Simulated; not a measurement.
Start from KNbO₃ (space group P4mm, No. 99; a = 3.992 Å, c = 4.229 Å).

Computed with PBE, scalar-relativistic without spin-orbit coupling, earlier PAW set.

Base values:

The band gap is 1.60 eV and the gap character is indirect, A → Γ. The smallest direct gap is 2.48 eV.

One thing is altered: every lattice vector is stretched by 0.38 %, atoms relaxed at fixed cell.

Task: What does the calculation give for the band gap after the change?

Result: The band gap shrinks by 0.02 eV (1.60 eV → 1.58 eV).

Task: Predict the new gap character.

Result: The gap character stays indirect, A → Γ.

Task: What happens to the energy relative to the base?

Result: The energy grows by 0.7 meV/atom.

Task: Estimate the effect on the smallest direct gap.

Result: The smallest direct gap shrinks by 0.03 eV (2.48 eV → 2.45 eV).

The cells carry an imposed strain or load. No phonon test of stability was made. This is not the structure that KNbO3 has at room temperature and ambient pressure.
